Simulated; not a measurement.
Amorphous Si30N41Sc, 72 atoms at 2.99 g/cm³, one PBE-relaxed geometry, zone centre. Methods: PBE, scalar-relativistic without spin-orbit coupling; r2SCAN, scalar-relativistic without spin-orbit coupling; HSE06, scalar-relativistic without spin-orbit coupling. Plane waves to 420 eV (r2SCAN 500 eV); exact exchange is cut at the cell's faces. At PBE the states at both edges of the gap spread over only some ten of the 72 atoms. The higher rungs were started with moments on some atoms, which died out.

It comes from a melt-quench run on a machine-learned potential (CHGNet), relaxed afterwards by DFT. N atoms were pushed apart under 1.9 Å during the dynamics, to hinder bonds among them. The hot cell started wider than the set density and was brought back towards it in steps. It is the lowest in DFT energy of 2 quenches. It is a model cell: composition and starting density were chosen by hand, and all elements were melted together. No dispersion term was used. Its density ended at the set value, 2.99 g/cm³. The simulated quench (nominally 300 K/ps over its main leg) is rapid and tends to freeze in more defects than a deposited or slowly cooled glass has. One small periodic cell is one sample of the glass; other quenches scatter about these values. The volume was held where the preparation left it, at a PBE pressure of 1.2 GPa. Stress components on the final sampling reach 3.4 GPa.

The relaxation ran on the zone centre alone. At PBE the level gap is 2.49 eV on a 2×2×2 Γ-centred mesh, and the spacing at the zone centre alone 2.55 eV.

Task: What zone-centre spacing does r2SCAN give, roughly?

Result: 2.95 eV (+0.40 eV against PBE).

Task: What zone-centre spacing does HSE06 give, roughly?

Result: 3.88 eV (+1.33 eV against PBE).

The highest filled and the lowest empty state spread over these numbers of atoms (participation numbers): PBE: 10.3 and 9.5; r2SCAN: 10.2 and 7.9; HSE06: 10.0 and 9.7.
